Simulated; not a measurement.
TiC, response to strain

Start from TiC in the rock salt structure (space group Fm-3m, No. 225; a = 4.333 Å; relaxed with 0.1 eV smearing). Axes: x, y, z lie along the cube axes.

Strains are applied to the cell and any free atomic positions relax; under biaxial strain the out-of-plane vector relaxes too; under stress the whole cell relaxes.

Levels (PAW): PBE (420 eV, spin-orbit coupling left out); PBEsol (420 eV, no SOC).

The base cell above is that of PBE; each level relaxes its own structures.

Notes on the quantities. energy relative to the base: free energy F.

```tsv
case	energy relative to the base, PBE	energy relative to the base, PBEsol
biaxial strain +2.90 %, plane normal [111], relaxed out of plane	+27 meV/atom	+27 meV/atom
uniaxial strain ε_zz = −0.52 %	+0.4 meV/atom	+0.5 meV/atom
uniaxial strain ε_zz = +3.59 %	+18 meV/atom	+19 meV/atom
uniaxial stress, 2 GPa tension along x	+0.3 meV/atom	+0.2 meV/atom
```

The two levels differ by at most about 1.1 meV/atom. They put the cases in the same order.

Stability under load was not tested beyond the relaxation. The base started in Pnma and relaxed to Fm-3m at this level. The final runs are not spin-polarised.
